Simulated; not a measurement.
Consider KCl in the rock salt structure (space group Fm-3m, No. 225; a = 6.2427 Å). Axes: x, y, z lie along the cube axes.

Calculations: Kohn–Sham DFT with the PBEsol functional, run with PAW and 420 eV plane waves, no spin-orbit coupling.

The change: an isotropic linear strain of −3.00 %, atoms relaxed at fixed cell.

Problem. Predict the stress tensor and what it implies for the stiffness.

Solution. Stress of the strained cell less that of the base (GPa, compression positive):
```
   2.12    0.00    0.00
   0.00    2.12    0.00
   0.00    0.00    2.12
```

Then B = −ΔP/(ΔV/V₀) with ΔV/V₀ = -0.0873 gives secant stiffness values (nonlinear terms included at this strain): B ≈ 24 GPa.

As a check, the harmonic strain energy −½ V₀ Δσ:ε is 18 meV/atom; the computed energy rise is 16 meV/atom.

Stability against distortions was not tested.
